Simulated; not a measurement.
Start of a relaxation of Ga(Sb,N) alloy cell Ga8N3Sb5 (zinc blende start), prepared with a machine-learned potential:

```xyz
16
Lattice="0.0000 5.6476 5.6476 5.6476 0.0000 5.6476 5.6975 5.6975 -0.0499" Properties=species:S:1:pos:R:3 pbc="T T T"
Ga    -0.0031     0.5390     0.0031
Ga     2.4828     2.5525     0.2713
Ga     3.0536     0.2298     2.5940
Ga     5.3763     2.5525     3.1649
Ga    -0.0031     2.8207     2.2848
Ga     2.8187     5.6425     2.8289
Ga     3.3628     2.8207     5.6507
Ga     5.3763     5.3065     5.9189
N      1.1558     1.5994     1.2244
Sb     4.3668     4.2009     1.2808
N      4.4233     1.5994     4.4919
Sb     7.1920     4.3682     4.1032
Sb     1.3086     4.1324     4.3390
Sb     4.3668     7.1906     4.2705
N      4.4233     3.9796     6.8720
Sb     7.0247     7.1906     6.9284
```

Computed with PBE (plane waves to 420 eV, PAW). Scalar-relativistic, without spin–orbit coupling. Its k-point mesh 4×4×4, Fermi–Dirac width 0.01 eV.

Held fixed: nothing of the cell; free forces relaxed under 0.03 eV/Å.

Q: What does it relax into, and how much energy is released?

A: The energy falls by 0.508 eV, and the end has space group R3m, which the start had and the run cannot lower.

```xyz
16
Lattice="0.0000 5.7768 5.7768 5.7768 0.0000 5.7768 5.6173 5.6173 0.1595" Properties=species:S:1:pos:R:3 pbc="T T T"
Ga    -0.0500     0.5502     0.0500
Ga     2.3536     2.6222     0.2661
Ga     3.3617     0.4734     2.4150
Ga     5.5106     2.6222     3.4232
Ga    -0.0500     2.8384     2.3382
Ga     2.8223     5.7107     2.9544
Ga     3.4386     2.8384     5.8267
Ga     5.5106     5.2420     6.0429
N      1.0575     1.6028     1.2856
Sb     4.2265     4.0863     1.5503
N      4.4912     1.6028     4.7193
Sb     7.2913     4.4029     4.2622
Sb     1.3140     4.2024     4.4627
Sb     4.2265     7.1148     4.5788
N      4.4912     3.9459     7.0623
Sb     6.9747     7.1148     7.3271
```
